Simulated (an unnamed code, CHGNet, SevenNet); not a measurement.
**TaN (P-6m2, No. 187, 2 atoms in the cell; start COD 1538016; the formula has other measured phases): properties by level of theory**

```
level (code)         lattice constant a (Å)  c axis length (Å)
-------------------  ----------------------  -----------------
CHGNet 0.3.0                          2.937              2.922
CHGNet-r²SCAN                         2.942              2.888
SevenNet-0                            2.953              2.900
LDA (unnamed code)                          2.907              2.851
PBE (unnamed code)                          2.950              2.898
PBE-D3(BJ) (unnamed code)                   2.928              2.881
```

Caveats: the relaxation could not lower the start's symmetry, so the cell can be a saddle point above a distorted one (CHGNet 0.3.0, CHGNet-r²SCAN, SevenNet-0, LDA, PBE, PBE-D3(BJ)). The unnamed code's density-functional and Hartree–Fock values are scalar-relativistic unless marked +SOC, with PAW data made under PBE.

The unnamed code is a program for electronic structure.
